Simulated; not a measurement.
Input and output of a zone-centre phonon calculation for PbS (Fm-3m, 2 atoms in the cell).

Computed with PBE (plane waves, PAW).

```xyz
2
Lattice="0.0000 2.9739 2.9739 2.9739 0.0000 2.9739 2.9739 2.9739 0.0000" Properties=species:S:1:pos:R:3 pbc="T T T"
Pb     0.0000     0.0000     0.0000
S      2.9739     2.9739     2.9739
```

Reference input (self-consistent single point, DFT, PBE, plane waves, default PAW files): kpoints.mp_grid.grid = 8 8 8; hamiltonian.xc = pbe; hamiltonian.pseudopotentials = {kind: paw} (the program's default PAW files); scf.occupations.method = gaussian; scf.occupations.width = 0.0015 Ry. This run's input differs from it in these lines:

Input:
```diff
@@ -15,7 +15,7 @@
 scf:
-  occupations: { method: gaussian, width: 0.0015 Ry }
-output:
-  forces: true
-  eigenvalues: true
-  stress: true
+  occupations: { method: fixed }
+phonons:
+  method: dfpt
+  dielectric: true
+  rigid_motions: translations
```

Output (repeated stretches shortened):

```
SCF iter   1: F=—  HF=-12809.564240 eV  |F-HF|=—  |Δ(HF+E_count)|=         —  Δρ=9.59e-4  dr2=7.65e-4  ethr=1.77e-3  ⟨swp⟩=4.9  Hψ=4054  notcnv=0  defer=99
all-band conjugate gradients solve this SCF's bands
preconditioner: auto → none
SCF iter   2: F=—  HF=-12809.562972 eV  |F-HF|=—  |Δ(HF+E_count)|=   1.27e-3  Δρ=5.84e-4  dr2=1.82e-4  ethr=3.82e-6  ⟨swp⟩=2.4  Hψ=2040  notcnv=0  defer=109
   [... lines left out ...]
SCF iter   6: F=—  HF=-12809.562967 eV  |F-HF|=—  |Δ(HF+E_count)|=   2.13e-6  Δρ=1.25e-5  dr2=1.07e-7  ethr=8.21e-9  ⟨swp⟩=2.4  Hψ=1398  notcnv=0  defer=11
SCF iter   7: F=—  HF=-12809.562967 eV  |F-HF|=—  |Δ(HF+E_count)|=   4.43e-8  Δρ=1.69e-6  dr2=2.04e-9  ethr=5.36e-10  ⟨swp⟩=2.0  Hψ=1412  notcnv=0  defer=12
SCF iter   8: F=—  HF=-12809.562967 eV  |F-HF|=—  |Δ(HF+E_count)|=  7.31e-10  Δρ=5.53e-7  dr2=1.93e-10  ethr=1.02e-11  ⟨swp⟩=2.6  Hψ=1436  notcnv=0  defer=12
SCF iter   9: F=-12809.562967 eV  HF=-12809.562967 eV  |F-HF|=1.82e-11  |Δ(HF+E_count)|=  8.00e-11  Δρ=1.38e-7  dr2=1.26e-11  ethr=1.00e-12  ⟨swp⟩=7.7  Hψ=4978  notcnv=0
SCF 1 converged in 9 iterations: F = -12809.562967 eV  dr2 = 1.26e-11
DFPT response loops at Γ: preconditioner auto → none (the input reference at scf.mixing.eps_inf says where Resta's filter doesn't serve); β = 0.50 …
── the response to a field inside a basis, on 10×10×10 k-points: an SCF that follows is theirs, and a resumed run solves both again ──
Crystal: 2 atoms, lattice volume = 52.601 Å³
Bands: 11, of which v1, the nominal top of the filled ones, is band 10 counted from 1 (9 counted from 0)
k-points: 110
Initial density: handed on by an earlier stage of this run
Initial wavefunctions: pseudopotential atomic-orbital guess (no wavefunctions were taken with the density)
Eigensolver: Dense (110 Hₖ)
   [... lines left out ...]
WARN: field response: ε∞ stands inside a basis, on 10×10×10 points …
Free energy (F): -12809.562967 eV
Fermi energy:    8.318150 eV
   [... lines left out ...]
        207.43      1            16.2066
  optical modes at Γ + LO–TO along q̂ = [0.0000, 1.0000, 0.0000]:
      ω (cm⁻¹)  modes    IR ((D/Å)²/amu)
         63.31      2            32.4132
        207.43      1            16.2066
  optical modes at Γ + LO–TO along q̂ = [0.0000, 0.0000, 1.0000]:
      ω (cm⁻¹)  modes    IR ((D/Å)²/amu)
         63.31      2            32.4132
        207.43      1            16.2066
```

The run's two SCFs took 12 iterations in all, 9 of them in the first. 

Summary of the result:
Free energy E − TS (on the zero of these files): -12809.5630 eV
Top of the valence band (on the code's own zero): 8.32 eV
Gap on the k-point mesh: 0.39 eV
Zone-centre frequencies (cm⁻¹; negative means imaginary): 0, 0, 0, 63, 63, 63
ε∞ on the field response's 10×10×10 k-point mesh, which may be far from converged in small-gap cells (xx, yy, zz): 16.8, 16.8, 16.8
Born charges at this mesh (mean of the diagonal, e): Pb 4.42, S -4.42

The starting cell has typed, rounded lattice constants, without a prior relaxation at this level. Its lattice was rescaled by a random factor within 2.5 % of one. Spin-orbit coupling is off. The frequencies listed for the zone centre hold no LO-TO term.

Cost on one core of a shared machine: roughly 50 s.
